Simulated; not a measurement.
Effect of 2 layers on AlAs

The parent structure is AlAs in the zinc blende structure (space group F-43m, No. 216; a = 5.7284 Å). Axes: x, y, z lie along the cube axes.

The change: a free-standing slab of 2 layers (4 atoms, 2 a layer) is cut normal to [110], with 15 Å of vacuum and the in-plane cell held at bulk.

Computed with PBE (PAW, no SOC). k-mesh 8×6×1 (Γ-centred); smearing 0.05 eV (Fermi–Dirac), for the changed cell.

```json
[
 {"quantity": "shortest interatomic distance", "base": "2.480 Å", "changed": "2.411 Å", "shift": "-0.069 Å"},
 {"quantity": "band gap", "base": "1.50 eV", "changed": "1.94 eV", "shift": "+0.434 eV"},
 {"quantity": "gap character", "base": "–", "changed": "indirect, Γ → Γ–X (90 % along)", "shift": "–"},
 {"quantity": "smallest direct gap", "base": "1.78 eV", "changed": "2.13 eV", "shift": "+0.35 eV"},
 {"quantity": "valence-band top at Γ (three highest levels, from the VBM)", "base": "0.00, 0.00, 0.00 eV", "changed": "0.00, -0.72, -1.17 eV", "shift": "–"},
 {"quantity": "excess energy per area of both faces (slab less bulk energy over the cell's area: twice a surface energy)", "base": "–", "changed": "1.14 J/m²", "shift": "–"},
 {"quantity": "thickness between the outermost nuclei", "base": "–", "changed": "2.48 Å", "shift": "–"}
]
```

The excess energy carries the mismatch between the slab's and the bulk's meshes. Stability against distortions was not tested. Labels are those of the standard path for the cell's own space group.
